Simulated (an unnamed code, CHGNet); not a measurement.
**SiS₂ (I-42d, No. 122, 6 atoms in the cell; start mp-7583; a measured phase of this formula has another space group): lattice parameter c by level of theory**

No measured value is used here. The PBE-D4 row keeps the PBE-D3(BJ) cell unchanged, with small forces and stresses left over, so their equal values don't show that the two corrections agree.

```csv
level (code),value (Å)
CHGNet 0.3.0,8.851
LDA (unnamed code),8.614
PBE (unnamed code),8.718
PBE-D3(BJ) (unnamed code),8.766
PBE-D4 (unnamed code),8.766
r²SCAN (unnamed code),8.689
r²SCAN-D4 (unnamed code),8.724
```

CHGNet 0.3.0, LDA, PBE, PBE-D3(BJ), PBE-D4, r²SCAN, r²SCAN-D4: the relaxation could not lower the start's symmetry, so the cell can be a saddle point above a distorted one. The unnamed code's density-functional and Hartree–Fock values are scalar-relativistic unless marked +SOC, with PAW data made under PBE.

Machine-learned potentials (CHGNet 0.3.0) are trained on DFT data: a solid inside that data is no test of them.

A start named mp-… is a Materials Project structure, which need not be a measured phase.

The unnamed code is a first-principles code.
